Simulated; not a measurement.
Structures of equal composition on the (0001) surface of wurtzite GaN (Ga plane on top): 2x2 N adatom at H3; 2x2 N adatom at T1; 2x2 N adatom at T4. The slabs share one bottom face, and each structure is named by its start. These are constructed structures in small cells; real faces may alloy, dewet or reconstruct in larger ones, and not all known structures of the face are among them. Slabs of about 14 Å, Fermi-Dirac smearing of 0.025 eV. Bottom of the slabs: H caps. Relaxed from the named starts with such symmetry as they have, on meshes of like density; energies extrapolated to zero smearing; all runs without spin polarisation; no spin-orbit coupling, no U.

The numbers are results of r2SCAN, at the PBE geometry (plane waves to 500 eV, PAW), not measurements.

Problem. Order them by energy per 1x1 cell (lowest first) at the level r2SCAN, at the PBE geometry.

Solution. 2x2 N adatom at H3 (0.000 eV, gap 0.49 eV on the mesh), 2x2 N adatom at T4 (0.528 eV, gap 0.48 eV on the mesh), 2x2 N adatom at T1 (0.944 eV, no gap on the mesh). The adatom at T1 was held on top by symmetry and has partly filled levels; spin polarisation, not tried here, could lower its energy and open a gap.
